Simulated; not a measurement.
Consider this model of molten Si24O49H2. The frame is taken from the liquid, at a set temperature of 3500 K (mean kinetic temperature of the stretch 3803 K), run with the CHGNet potential and a short-range wall. O atoms were pushed apart under 1.9 Å during the dynamics, to hinder bonds among them. The volume is set by the preparation, not predicted. It is a model cell: composition and starting density were chosen by hand, and all elements were melted together. Levels lie close to the Fermi energy in this frame, and no moments were tried. The stretch lasted under a few ps.

```
CELL_PARAMETERS angstrom
     10.35896     0.00000     0.00000
      0.00000    10.35896     0.00000
      0.00000     0.00000    10.35896
ATOMIC_POSITIONS crystal
  Si 0.34360 0.41446 0.37667
  Si 0.27896 0.68919 0.94084
  Si 0.13343 0.31569 0.60392
  Si 0.17403 0.55189 0.72838
  Si 0.81259 0.07633 0.71200
  Si 0.88157 0.92315 0.09075
  Si 0.90583 0.91482 0.51186
  Si 0.08217 0.05519 0.51540
  Si 0.29260 0.67117 0.48403
  Si 0.67760 0.57792 0.02528
  Si 0.74741 0.31094 0.59114
  Si 0.90850 0.26141 0.94437
  Si 0.69111 0.04006 0.19854
  Si 0.51189 0.05616 0.79537
  Si 0.61767 0.30100 0.33380
  Si 0.29325 0.99241 0.26425
  Si 0.92562 0.64942 0.16782
  Si 0.42990 0.04344 0.02140
  Si 0.69495 0.43679 0.80722
  Si 0.21060 0.62179 0.22474
  Si 0.18121 0.95689 0.00879
  Si 0.63693 0.85022 0.40782
  Si 0.40414 0.93835 0.53002
  Si 0.69801 0.58825 0.29568
  O  0.84213 0.39057 0.90706
  O  0.41302 0.60297 0.42288
  O  0.15828 0.10075 0.31802
  O  0.59371 0.70577 0.36786
  O  0.40433 0.06700 0.17273
  O  0.23943 0.48389 0.28133
  O  0.36468 0.98431 0.40710
  O  0.76931 0.46384 0.65033
  O  0.62304 0.66644 0.16182
  O  0.26734 0.07633 0.95265
  O  0.61426 0.00995 0.06047
  O  0.83276 0.58670 0.03577
  O  0.67096 0.20071 0.24025
  O  0.56551 0.87517 0.56322
  O  0.87661 0.13815 0.85497
  O  0.80803 0.80356 0.45822
  O  0.61271 0.56155 0.87825
  O  0.06693 0.89140 0.53957
  O  0.26526 0.63262 0.64495
  O  0.66955 0.05228 0.72458
  O  0.66145 0.29263 0.73851
  O  0.94406 0.07476 0.44966
  O  0.27231 0.35531 0.52007
  O  0.26646 0.64241 0.09649
  O  0.95359 0.78716 0.14925
  O  0.18544 0.56346 0.88912
  O  0.48440 0.17525 0.91526
  O  0.63077 0.27963 0.48208
  O  0.21502 0.83649 0.92576
  O  0.86657 0.01965 0.19817
  O  0.04815 0.64069 0.75749
  O  0.99162 0.95441 0.95597
  O  0.42181 0.06315 0.64458
  O  0.18075 0.16794 0.60728
  O  0.60386 0.40033 0.04271
  O  0.63677 0.97651 0.32837
  O  0.18762 0.70323 0.34268
  O  0.19230 0.89247 0.15717
  O  0.31537 0.82565 0.59161
  O  0.46039 0.33422 0.30380
  O  0.01892 0.41619 0.61060
  O  0.87524 0.22642 0.65485
  O  0.70187 0.45474 0.34656
  O  0.84765 0.61591 0.29037
  O  0.47840 0.92496 0.89589
  O  0.22077 0.35694 0.76507
  O  0.86127 0.95208 0.64435
  O  0.06575 0.56463 0.18008
  O  0.03891 0.25486 0.01398
  H  0.97706 0.71063 0.73008
  H  0.12212 0.20868 0.00677
```

Method: PBE, scalar-relativistic without spin-orbit coupling (plane waves to 420 eV, PAW). Sampling: the zone centre alone; Fermi-Dirac width 0.1 eV; no spin polarisation. One k-point is coarse where levels lie close to the Fermi energy, as here: forces can move by some tenths of an eV/Å on a denser mesh.

### Question
What static pressure (without the ions' kinetic part) does the frame have on this sampling and cutoff?

### Answer
-0.86 GPa

### Question
Give the DFT forces beside those of the CHGNet potential, and the mean absolute difference of the components.

### Answer

```
atom     Fx     Fy      Fz  Fx CHGNet  Fy CHGNet  Fz CHGNet
----  -----  -----  ------  ---------  ---------  ---------
Si1   -1.38   1.10    2.30      -1.49       1.46       2.32
Si2   -3.14  -1.34    1.56      -2.31      -1.43       1.50
Si3    4.16   3.27    3.24       3.49       2.70       2.90
Si4   -3.90  -4.85    2.80      -3.35      -4.43       3.35
Si5    2.66   5.81    3.45       3.47       5.51       3.29
Si6    5.51  -4.52   -6.70       4.58      -4.18      -5.72
Si7    1.82  -1.59   -4.98       1.60      -1.31      -4.19
Si8    5.03   1.56   -2.51       6.00       2.23      -2.93
Si9   -1.16   3.76    3.30      -1.69       4.64       3.16
Si10  -2.53  -3.63    2.83      -3.11      -3.60       2.53
Si11  -0.91   1.96    5.06      -0.30       1.17       4.63
Si12  -0.70  -1.42   -3.72      -1.25      -2.08      -2.97
Si13  -0.26   3.14   -1.92       0.27       2.78      -2.38
Si14  -0.11   0.81   -2.07       0.21       0.57      -2.34
Si15  -1.81   5.34   -0.53      -1.80       5.02      -0.20
Si16  -5.69   4.11    0.62      -5.22       3.49       0.14
Si17   1.93  -9.19   -2.72       2.60      -8.60      -2.61
Si18   3.30   2.28   -5.92       3.15       1.93      -4.95
Si19   2.02  -2.48   -1.77       2.56      -2.13      -1.39
Si20  -5.29  -4.79    0.46      -5.61      -4.25      -0.54
Si21  -4.15   0.20   -0.24      -4.18       0.08      -0.31
Si22   1.52  -4.90    7.31       1.09      -4.61       6.69
Si23   6.27  -2.92   15.20       5.91      -2.85      14.40
Si24  -3.80   8.30   -1.88      -3.46       8.90      -1.71
O25   -1.83   0.94   -0.94      -2.30       1.55      -1.35
O26   -0.96  -3.64   -0.05      -0.98      -4.58      -0.06
O27    2.72  -3.05    1.12       2.50      -3.04       1.95
O28    2.68   0.15    0.36       3.06       0.01       0.44
O29   -1.32  -1.36    1.60      -1.45      -1.34       1.59
O30    3.08  -4.70    1.79       3.83      -5.10       2.12
O31   -2.52   2.65  -11.36      -2.54       2.74     -11.03
O32   -0.78   0.86    0.37      -0.80       1.35      -0.04
O33    1.59  -3.06   -3.28       1.75      -3.53      -3.55
O34   -0.33  -0.95    2.50      -0.49      -0.92       2.45
O35    1.76   0.30    2.90       1.42       0.33       3.14
O36    1.19   1.71    1.42       1.32       1.76       1.62
O37    1.77  -3.27   -2.24       1.74      -3.20      -2.19
O38   -0.78   0.62   -5.30      -0.58       0.65      -4.91
O39   -0.66  -0.93    0.82      -0.65      -1.37       1.10
O40   -0.81   2.65   -1.09      -0.91       2.39      -1.42
O41    1.80   0.33   -1.73       1.99       0.25      -1.59
O42   -0.29   1.62   -0.53      -0.34       1.48      -0.76
O43    1.69  -1.10   -4.01       1.32      -1.68      -3.84
O44   -5.88  -0.84    1.96      -6.27      -0.57       2.12
O45   -1.68   0.89    0.76      -2.50       0.88       1.17
O46   -2.18  -1.46    0.37      -2.69      -1.77       0.46
O47    1.59   2.00   -4.19       1.94       2.44      -4.57
O48    5.14   2.98   -7.16       5.08       2.93      -6.32
O49   -0.14   8.43   -1.53      -0.21       7.95      -1.54
O50    4.21   1.76    1.22       3.68       1.13       0.57
O51   -0.04  -3.75   -0.67       0.10      -3.56      -0.94
O52    2.14  -1.40    3.56       2.18      -1.29       3.81
O53    1.49  -4.20   -2.21       1.31      -3.93      -2.11
O54   -3.82   3.89    3.41      -3.67       3.31       2.84
O55   -4.64   3.35   -1.56      -4.42       3.05      -1.55
O56    0.82  -0.35    3.98       1.42      -0.11       3.87
O57    0.89  -1.32    1.51       0.95      -1.12       1.74
O58   -4.07  -5.51   -1.90      -4.33      -5.38      -1.78
O59    2.14   3.13    0.27       2.06       3.23       0.31
O60   -0.04   1.00   -0.98       0.00       1.15      -0.87
O61    1.38   4.29    7.57       1.41       4.10       7.73
O62    2.75   2.62    1.51       2.62       2.93       1.60
O63   -0.01  -0.59   -3.75      -0.02      -0.77      -3.74
O64    0.13   0.42    1.19       0.19       0.55       1.18
O65    1.06   0.11   -0.80       1.61       0.10      -0.57
O66   -2.46  -2.06   -3.32      -2.21      -1.88      -4.36
O67   -2.33  -7.75    0.68      -2.56      -7.97       0.58
O68   -0.17   0.42    2.07      -0.35       0.43       1.97
O69   -1.03   2.11   -0.02      -0.96       2.49      -0.32
O70   -2.44   2.41   -3.33      -2.29       2.59      -2.92
O71   -0.64  -0.23    5.09      -0.78       0.15       4.98
O72   -3.45   2.24   -0.88      -4.14       2.25      -0.91
O73    1.58   0.34    1.59       1.91       0.15       1.40
H74    2.82  -3.01    0.33       2.35      -2.50       0.09
H75   -0.55   0.29   -0.25      -0.47       0.29      -0.28
```
(forces in eV/Å)
Mean absolute difference 0.302 eV/Å against an r.m.s. DFT component of 3.22 eV/Å.
